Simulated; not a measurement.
The reference is V2O3 in the corundum structure (space group R-3c, No. 167; a = 4.775 Å, c = 14.234 Å (hexagonal axes); ferromagnetic). Axes: x lies along a and z along c of the hexagonal cell.

All numbers come from Kohn–Sham DFT with the PBEsol functional, run with PAW and 420 eV plane waves, no spin-orbit coupling, earlier PAW set.

For the base:

| Item | Result |
|---|---|
| Volume per atom | 9.37 Å³ |
| Largest site moment | 0.80 μB |

Now apply this change: biaxial strain +1.19 %, plane normal [001], relaxed out of plane (Cartesian); in-plane vectors clamped, the third vector and the atoms free.

**Question.** What does the calculation give for the volume per atom after the change?

**Answer.** The volume per atom increases by 0.11 Å³, from 9.37 Å³ to 9.48 Å³.

**Question.** How does this affect the largest site moment?

**Answer.** The largest site moment stays essentially unchanged (0.80 μB against 0.81 μB).

The magnetic state is the one reached from the starting moments; the real material's order can differ, and small cells can't hold many antiferromagnetic ones. No phonon test of stability was made. No Hubbard U is applied, and correlation can decide whether such a compound is a metal. The base started in P-1 and relaxed to R-3c at this level.
